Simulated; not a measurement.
Terminations of the (001) surface of zinc-blende GaSb, measured from the surface 'β2(2x4): two Sb dimers on top, one in the trench'. Atoms come from or go to: Ga: alpha gallium, H: ½ H2(g), Sb: rhombohedral Sb. ΔE is the energy of forming the row's surface from that one (negative: energy is gained from these reservoirs). Where both Ga and Sb are added, it includes the energy of forming bulk GaSb from the elements, so its sign alone doesn't rank surfaces in equilibrium with GaSb; the vacuum level's shift is aligned on the shared bottom. No zero-point or thermal terms. These are constructed structures in small cells; real faces may alloy, dewet or reconstruct in larger ones, and not all known structures of the face are among them. Slabs of about 14 Å with all that they carry, Fermi-Dirac smearing of 0.025 eV. Bottom of the slabs: anion dimers, one H a dimer. Relaxed from the named starts with such symmetry as they have, on meshes of like density; energies extrapolated to zero smearing; no spin-orbit coupling, no U. Spin-polarised runs, if any, are marked in brackets, and their order is one that fits the cell; the others ran without spin. A dash marks a value that is undefined for that row (no clear gap, or no work function of a gapped slab) or was not read reliably on its mesh.

Method: PBE (plane waves to 420 eV, PAW).

```json
[
 {"surface": "(2x2) full plane of buckled Sb dimers (1 Sb–Sb bonds formed; like top atoms buckled by 1.0 Å)", "atoms added per 1x1": "+0.25 Ga, +0.5 Sb", "ΔE per 1x1 (eV)": "0.00", "slab gap (eV)": "–", "shift of the vacuum level (eV)": "0.16"},
 {"surface": "α2(2x4): one Sb dimer on top, one in the trench", "atoms added per 1x1": "-0.25 Sb", "ΔE per 1x1 (eV)": "0.09", "slab gap (eV)": "–", "shift of the vacuum level (eV)": "-0.23"},
 {"surface": "(2x4) mixed Ga-Sb dimer on a full Ga plane", "atoms added per 1x1": "+0.375 Ga, -0.375 Sb", "ΔE per 1x1 (eV)": "0.21", "slab gap (eV)": "–", "shift of the vacuum level (eV)": "-0.36"},
 {"surface": "β2(4x2): two Ga dimers on top, one in the trench", "atoms added per 1x1": "-0.25 Ga, -0.75 Sb", "ΔE per 1x1 (eV)": "0.32", "slab gap (eV)": "–", "shift of the vacuum level (eV)": "-0.23"},
 {"surface": "β(2x4): three Sb dimers", "atoms added per 1x1": "+0.25 Ga, +0.25 Sb", "ΔE per 1x1 (eV)": "-0.05", "slab gap (eV)": "–", "shift of the vacuum level (eV)": "0.18"},
 {"surface": "c(4x4): three Sb ad-dimers on a full Sb plane", "atoms added per 1x1": "+0.25 Ga, +1.25 Sb", "ΔE per 1x1 (eV)": "-0.29", "slab gap (eV)": "0.54", "shift of the vacuum level (eV)": "-0.15"},
 {"surface": "(2x4) single Ga dimer on a full Ga plane", "atoms added per 1x1": "+0.5 Ga, -0.5 Sb", "ΔE per 1x1 (eV)": "0.29", "slab gap (eV)": "–", "shift of the vacuum level (eV)": "-0.50"},
 {"surface": "β2(2x4): two Sb dimers on top, one in the trench", "atoms added per 1x1": "none", "ΔE per 1x1 (eV)": "0.00", "slab gap (eV)": "–", "shift of the vacuum level (eV)": "0.00"},
 {"surface": "(2x4) single Sb dimer on a full Ga plane", "atoms added per 1x1": "+0.25 Ga, -0.25 Sb", "ΔE per 1x1 (eV)": "(withheld)", "slab gap (eV)": "–", "shift of the vacuum level (eV)": "-0.24"},
 {"surface": "(2x2) Sb dimers with one H each", "atoms added per 1x1": "+0.25 Ga, +0.5 H, +0.5 Sb", "ΔE per 1x1 (eV)": "(withheld)", "slab gap (eV)": "–", "shift of the vacuum level (eV)": "-0.10"},
 {"surface": "α(2x4): two Sb dimers and two Ga-Ga bonds (1 Ga–Ga bonds broke)", "atoms added per 1x1": "+0.25 Ga", "ΔE per 1x1 (eV)": "0.09", "slab gap (eV)": "–", "shift of the vacuum level (eV)": "-0.07"},
 {"surface": "β(4x2): three Ga dimers", "atoms added per 1x1": "-0.5 Sb", "ΔE per 1x1 (eV)": "0.25", "slab gap (eV)": "–", "shift of the vacuum level (eV)": "-0.48"}
]
```

Question: What belongs in the gaps?

Answer: 
- (2x4) single Sb dimer on a full Ga plane, ΔE per 1x1 (eV): 0.19
- (2x2) Sb dimers with one H each, ΔE per 1x1 (eV): -0.15
